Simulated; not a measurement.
## Pressure series in SnS

Take SnS in the GeS type structure (space group Pnma, No. 62; a = 11.184 Å, b = 3.957 Å, c = 4.443 Å; layered, stacked along the Cartesian x axis) as the base.

Cell and atoms are relaxed at each pressure.

Calculations: Kohn–Sham DFT with the r2SCAN+rVV10 functional, run with PAW and 500 eV plane waves, without spin-orbit coupling, earlier PAW set.

Computed cases, in order: pressure −2 GPa; 0 GPa (base); pressure 0.9 GPa; pressure 4.5 GPa; pressure 9 GPa; pressure 15 GPa; pressure 22.5 GPa; pressure 30 GPa.

### Question
Between which two neighbouring cases does the band gap open or close?

### Answer
Between pressure 4.5 GPa (0.45 eV) and pressure 9 GPa (zero). The whole series: pressure −2 GPa: 1.42 eV; 0 GPa (base): 1.02 eV; pressure 0.9 GPa: 0.92 eV; pressure 4.5 GPa: 0.45 eV; pressure 9 GPa: zero; pressure 15 GPa: zero; pressure 22.5 GPa: zero; pressure 30 GPa: zero.

A case with no gap was solved on a k-mesh chosen for an insulator, which is coarse for it. Load acts through the strain it causes; cell and atoms are relaxed under it. No phonon test of stability was made. Competing high-pressure phases were not computed. All final runs are without spin polarisation. Along this pressure series the structure moves smoothly towards higher symmetry: it is Pnma up to 15 GPa and Cmcm at 22.5 GPa and 30 GPa. The zero or small gap of SnS under pressure 9 GPa and SnS under pressure 15 GPa can change with the level of theory.
